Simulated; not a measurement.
KMgF3, response to strain

Start from KMgF$_{3}$ in the cubic perovskite structure (space group Pm-3m, No. 221; a = 4.054 Å). Axes: x, y, z lie along the cube axes.

Strains are applied to the cell and any free atomic positions relax; under biaxial strain the out-of-plane vector relaxes too.

Method: plane-wave PAW DFT at the PBE level (unnamed code 420 eV), scalar-relativistic without spin-orbit coupling.

```csv
"biaxial strain, plane normal [001], relaxed out of plane (%)",band gap (eV)
-3,7.22
-2.4,?
-1.8,7.12
-1.2,7.07
-0.6,7.01
0,6.96
```

Problem. Fit E_g = E₀ + Dε (ε in %) to the rows shown and predict the withheld row.

Solution. Least squares on the printed values gives E₀ = 6.96 eV, D = -87.2 meV per % of strain (largest residual 0.00 eV); this predicts 7.17 eV, and the run gives 7.17 eV, in agreement.

Stability against distortions was not tested.
